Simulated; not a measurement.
Ti vacancy (V_Ti) in TiB2 (P6/mmm) (start: the Ti site; 144-site cell, 4×4×4 Γ-centred sampling), B-rich (Δμ(Ti) = -3.20 eV; only phases computed here count, gases as isolated molecules at 0 K). The numbers are results of PBE, PAW (plane waves to 420 eV), not measurements. In charge state 0 (not spin-polarised) the formation energy is 2.07 eV. The crystal has 3.90 × 10^22 Ti sites per cm³.

Problem. Estimate the equilibrium concentration at 900 K in the dilute limit, leaving out vibrational entropy and degeneracy.

Solution. kT = 0.0776 eV; c = N exp(−E_f / kT) = 3.90 × 10^22 × exp(−26.7) ≈ 10 × 10^10 cm^-3. An error of 0.2 eV in E_f moves this by a factor of 13.
